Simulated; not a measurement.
# Cs2AgBiBr6: strain along the normal

Cs2AgBiBr6 (Fm-3m, 37.815 Å³/atom and stress up to 0.01 GPa in the relaxed cell) under an equal strain ε in the (111) plane with the normal axis free, as in a coherent film. PBE in a plane-wave DFT program (PAW, default set), 420 eV, 5×5×5 Γ-centred mesh, Fermi-Dirac smearing 0.05 eV; ions are relaxed, or left where forces stay under 0.02 eV/Å, within the symmetry of each cell. Against the start cell, which lies near the measured one, the relaxed cell differs by 6.7 % in volume; the values below rest on it.

Here s stands for strain and y for normal strain.

| strain (%) | normal strain (%) |
|---|---|
| -2.50 | ? |
| -1.25 | 1.38 |
| -0.63 | 0.68 |
| 0.00 | 0.00 |
| 0.63 | -0.73 |
| 1.25 | -1.39 |

The 5 complete rows are fitted with a straight line, y against s. Means: s 0, y -0.012. About the means, the sum of products is -4.3508 and the sum of squares of s is 3.9188; the slope is their ratio. Least squares gives y = -0.012 - 1.1102·s. Residuals (row less fit): 0.004, -0.007, 0.012, -0.019, 0.010; standard error 0.015 (degrees of freedom: 3). The slope, -1.110 ± 0.007, is the elastic response of the normal axis.

Question: Estimate the missing y (s = -2.50); what did the run itself give?

Answer: y = -0.012 - 1.1102 × (-2.50) = 2.764%. The calculation gives 2.82%, 0.056% above the prediction (1.3 % of the range of y in the table, this row included). The row lies outside the fitted rows, so this is an extrapolation. From the scatter of the fitted rows alone, a prediction at this place has a standard error of 0.025%, so the miss is 2.2 times that.

A polynomial of degree 2 through the 8 other runs of the series gives 2.84 there. The symmetry kept in each run lets the octahedra neither tilt nor the cell turn polar, as such crystals can under strain. The start is a measured cell from the literature; how it stands against other phases or cation orders wasn't checked. Spin-orbit coupling is left out, which can shift these values for the heavy elements here. Rows are the converged runs of the series near zero and its far end, less any whose ions stayed unrelaxed beside relaxed ones; series whose fitted rows scatter by over a few per cent of the range, as at a crossing or softening among them, aren't shown in this form. Most that stay on the fit to the last digits aren't either.
